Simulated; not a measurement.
AgI (F-43m), PBEsol with spin-orbit coupling, rigid bands: Condition of this run: spin-orbit coupling switched on. band gap 0.97 eV, N_c = 1.49e18 cm⁻³ and N_v = 2.83e19 cm⁻³ at 300 K, conductivity masses of 0.159 mₑ (electrons) and 0.710 mₑ (holes). Take k_BT = 0.02585 eV.

Find the intrinsic carrier density and the intrinsic Fermi level.

n_i = √(N_c N_v) exp(−E_g/2k_BT) = 6.49e18 × exp(−18.76) = 4.6e10 cm⁻³. The level lies (k_BT/2) ln(N_v/N_c) = 38 meV from mid-gap (positive towards the conduction band). Each 0.1 eV added to the gap lowers n_i by a factor of 6.9.

What built-in voltage has an abrupt junction with N_A = 1e16 and N_D = 1e17 cm⁻³, all dopants ionised?

V_bi = E_g/e − (k_BT/e) ln(N_c N_v/(N_A N_D)) = 0.97 − 0.02585 × 10.65 = 0.69 V. It follows the computed gap one for one.

What thermal injection velocity √(2k_BT/πm) limits a ballistic channel?

1.35e7 cm/s for electrons and 6.39e6 cm/s for holes, a ratio of √(m_h/m_e) = 2.11, for dilute carriers.

Rigid, parabolic bands with the computed gap; masses take one relaxation time for all states.
